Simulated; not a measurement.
Input:

```xyz
2
Lattice="0.0000 2.6659 2.6659 2.6659 0.0000 2.6659 2.6659 2.6659 0.0000" Properties=species:S:1:pos:R:3 pbc="T T T"
Si     0.0000     0.0000     0.0000
Si     1.3330     1.3330     1.3330
```

Calculation: PBEsol, finite-displacement electron-phonon coupling, linearised Boltzmann equation (plane waves, PAW, scalar-relativistic). Condition of this run: hydrostatic pressure 6 GPa (the target of the relaxation). Geometry: relaxed with this functional, without spin-orbit coupling, then loaded as said.

Problem. What phonon-limited electron drift mobility does this give at 300 K?

Solution. 1640 cm²/(V·s).

Scattering by harmonic phonons alone: no impurities, screening or carrier-carrier scattering, bands fixed at 0 K. From a fine mesh of half the divisions (50×50×50) to the one used (100×100×100), the mobility at 300 K moves from 1670 to 1644 cm²/(V·s); the shift is largest at 150 K, at 6 %. The mesh was bound by memory.
